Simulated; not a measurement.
# Response to strain in Na

Start from Na in the bcc (W type) structure (space group Im-3m, No. 229; a = 4.1735 Å; relaxed with 0.1 eV smearing). Axes: x, y, z lie along the cube axes.

Strains are applied to the cell and any free atomic positions relax; under biaxial strain the out-of-plane vector relaxes too.

All numbers come from PBEsol (plane waves to 420 eV, PAW, no spin-orbit coupling).

| biaxial strain, plane normal [001], relaxed out of plane (%) | out-of-plane strain (%) |
|---|---|
| 0 | 0.00 |
| 0.5 | -0.81 |
| 1 | -1.59 |
| 1.5 | -2.29 |
| 2 | ? |
| 2.5 | -3.62 |
| 3 | -4.22 |

### Question
Fit ε⊥ = −νε + γε² (strains in %) to the rows shown and predict the withheld row.

### Answer
Least squares on the printed values gives ν = 1.66 (the biaxial Poisson response) and γ = 0.085 (largest residual 0.01 %); this predicts -2.98 %, and the run gives -2.98 %, in agreement.

Stability against distortions was not tested.

The program is a first-principles code.
